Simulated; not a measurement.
Start of a relaxation of (CdS)6/(KF)6 rock salt (001) superlattice on KF (CdS held in this type, which need not be the stable form):

```
CELL_PARAMETERS angstrom
      3.83252     0.00000     0.00000
      0.00000     3.83252     0.00000
      0.00000     0.00000    32.97900
ATOMIC_POSITIONS crystal
  Cd 0.00000 0.00000 0.00000
  S  0.50000 0.50000 0.00000
  Cd 0.50000 0.50000 0.08449
  S  0.00000 0.00000 0.08449
  Cd 0.00000 0.00000 0.16899
  S  0.50000 0.50000 0.16899
  Cd 0.50000 0.50000 0.25348
  S  0.00000 0.00000 0.25348
  Cd 0.00000 0.00000 0.33797
  S  0.50000 0.50000 0.33797
  Cd 0.50000 0.50000 0.42247
  S  0.00000 0.00000 0.42247
  K  0.00000 0.00000 0.50580
  F  0.50000 0.50000 0.50580
  K  0.50000 0.50000 0.58797
  F  0.00000 0.00000 0.58797
  K  0.00000 0.00000 0.67015
  F  0.50000 0.50000 0.67015
  K  0.50000 0.50000 0.75232
  F  0.00000 0.00000 0.75232
  K  0.00000 0.00000 0.83449
  F  0.50000 0.50000 0.83449
  K  0.50000 0.50000 0.91667
  F  0.00000 0.00000 0.91667
```

All values below come from PBE (plane waves to 420 eV, PAW). Scalar-relativistic, without spin–orbit coupling. Its k-point mesh 8×8×1, Fermi–Dirac width 0.01 eV.

Held fixed: cell quantities a, b, angles; free forces relaxed under 0.02 eV/Å.

What does it relax into, and how much energy is released?

The energy falls by 0.275 eV, and the end has space group P4/nmm, which the start had and the run cannot lower.

```
CELL_PARAMETERS angstrom
      3.83252     0.00000     0.00000
      0.00000     3.83252     0.00000
      0.00000     0.00000    33.49308
ATOMIC_POSITIONS crystal
  Cd 0.00000 0.00000 0.00506
  S  0.50000 0.50000 0.00459
  Cd 0.50000 0.50000 0.08619
  S  0.00000 0.00000 0.08693
  Cd 0.00000 0.00000 0.17009
  S  0.50000 0.50000 0.16964
  Cd 0.50000 0.50000 0.25237
  S  0.00000 0.00000 0.25283
  Cd 0.00000 0.00000 0.33627
  S  0.50000 0.50000 0.33554
  Cd 0.50000 0.50000 0.41740
  S  0.00000 0.00000 0.41787
  K  0.00000 0.00000 0.51017
  F  0.50000 0.50000 0.50735
  K  0.50000 0.50000 0.58963
  F  0.00000 0.00000 0.59040
  K  0.00000 0.00000 0.67088
  F  0.50000 0.50000 0.67062
  K  0.50000 0.50000 0.75158
  F  0.00000 0.00000 0.75184
  K  0.00000 0.00000 0.83284
  F  0.50000 0.50000 0.83207
  K  0.50000 0.50000 0.91230
  F  0.00000 0.00000 0.91512
```
